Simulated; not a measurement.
Input and output of a self-consistent single point for SnO (P4mm, 4 atoms in the cell) (unnamed code).

Computed with PBEsol, harder PAW files (source: dft) made with PBE (plane waves; the unnamed code).

The change in words: lattice scaled by 0.98; basis.ecutwfc: 420 eV → 510 eV; hamiltonian.pseudopotentials: {kind: paw} (the program's default PAW files) → {kind: paw, source: dft}. Reference geometry:
```yaml
crystal:
  lattice:
    - [3.78100, 0.00000, 0.00000]
    - [0.00000, 3.78100, 0.00000]
    - [0.00000, 0.00000, 4.81580]
  atoms:
    - { symbol: Sn, position: [0.50000, 0.00000, 0.77238] }
    - { symbol: Sn, position: [0.00000, 0.50000, 0.23800] }
    - { symbol: O, position: [0.50000, 0.50000, 0.00000] }
    - { symbol: O, position: [0.00000, 0.00000, 0.00000] }
```

Reference input (self-consistent single point, DFT, PBEsol, plane waves, default PAW files made with PBE): basis.ecutwfc = 420 eV; kpoints.mp_grid.grid = 7 7 5; hamiltonian.xc = pbesol; hamiltonian.pseudopotentials = {kind: paw} (the program's default PAW files); scf.occupations.method = fermi_dirac; scf.occupations.width = 0.02 eV. This run's input differs from it in these lines:

Unnamed-code input:
```diff
@@ -2,5 +2,5 @@
   lattice:
-    - [3.781000, 0.000000, 0.000000]
-    - [0.000000, 3.781000, 0.000000]
-    - [0.000000, 0.000000, 4.815800]
+    - [3.705380, 0.000000, 0.000000]
+    - [0.000000, 3.705380, 0.000000]
+    - [0.000000, 0.000000, 4.719484]
   atoms:
@@ -11,3 +11,3 @@
 basis:
-  ecutwfc: 420.0
+  ecutwfc: 510.0
 kpoints:
@@ -16,3 +16,3 @@
   xc: pbesol
-  pseudopotentials: { kind: paw }
+  pseudopotentials: { kind: paw, source: dft }
 scf:
```

Output, abridged:

```
SCF iter   1: F=—  HF=-20423.105861 eV  |F-HF|=—  |Δ(HF+E_count)|=         —  Δρ=6.75e-2  dr2=3.60e0  ethr=3.10e-3  ⟨swp⟩=5.4  Hψ=3673  notcnv=0  defer=1
all-band conjugate gradients solve this SCF's bands
preconditioner: auto → Resta (q_TF=auto, 2.663 Å⁻¹)
SCF iter   2: F=—  HF=-20422.226741 eV  |F-HF|=—  |Δ(HF+E_count)|=   8.79e-1  Δρ=2.80e-2  dr2=5.96e-1  ethr=3.10e-3  ⟨swp⟩=2.2  Hψ=1972  notcnv=0  defer=49
   [... lines left out ...]
SCF iter   5: F=—  HF=-20422.064078 eV  |F-HF|=—  |Δ(HF+E_count)|=   3.47e-4  Δρ=5.19e-4  dr2=1.39e-4  ethr=2.66e-6  ⟨swp⟩=2.0  Hψ=1833  notcnv=0  defer=47
SCF iter   6: F=—  HF=-20422.064161 eV  |F-HF|=—  |Δ(HF+E_count)|=   8.28e-5  Δρ=9.42e-5  dr2=4.93e-6  ethr=2.49e-7  ⟨swp⟩=2.1  Hψ=1516  notcnv=0  defer=47
SCF iter   7: F=—  HF=-20422.064171 eV  |F-HF|=—  |Δ(HF+E_count)|=   9.42e-6  Δρ=2.15e-5  dr2=2.32e-7  ethr=8.81e-9  ⟨swp⟩=2.0  Hψ=1247  notcnv=0  defer=47
SCF iter   8: F=-20422.064171 eV  HF=-20422.064171 eV  |F-HF|=6.73e-9  |Δ(HF+E_count)|=   2.05e-7  Δρ=6.42e-6  dr2=2.02e-8  ethr=1.79e-10  ⟨swp⟩=10.0  Hψ=4378  notcnv=0
SCF 1 converged in 8 iterations: F = -20422.064171 eV  dr2 = 2.02e-8
Free energy (F): -20422.064171 eV
Internal energy: -20422.063803 eV  (E = F + TS)
E sigma→0 (E₀):  -20422.063987 eV
Entropy (-TS):   -0.000368 eV (-0.092 meV/atom)
Fermi energy:    13.120833 eV
--- Forces (eV/Å), atoms counted from 1 ---
  atom   1  Sn     0.00000000     0.00000000    -2.02095341
  atom   2  Sn    -0.00000000     0.00000000     1.59195579
  atom   3  O      0.00000000     0.00000000     0.21451270
  atom   4  O      0.00000000     0.00000000     0.21451270
--- Stress (GPa, compression-positive) ---
       11.254110       0.000000       0.000000
        0.000000      11.254110       0.000000
        0.000000       0.000000       9.267388
  P = ⅓ Tr σ = 10.5919 GPa (105.919 kbar)
  The stress holds the Pulay correction. Without it, at fixed plane waves, as pw.x and ABINIT print it: P = -5.0992 GPa
```

The run converged in 8 iterations. Against the reference run the pressure goes from 3.39 to 10.59 GPa, the largest force goes from 0.996 to 2.021 eV/Å and the gap on the mesh goes from 0.352 to 0.106 eV.

The starting cell has typed, rounded lattice constants, without a prior relaxation at this level. Its lattice was rescaled by up to half a per cent. One atom was moved a little off its site on purpose. For this run, on top of that: lattice scaled by 0.98. Forces in this geometry exceed 1 eV/Å. The unnamed code's pressure includes its estimate of the finite-basis (Pulay) stress. Without the estimate this run gives -5.10 GPa. The cutoff lies well below the one recommended for these files, and the Pulay estimate is larger than the change in pressure itself. The pressure and forces are therefore not converged, and their changes can't be put down to the compression alone.
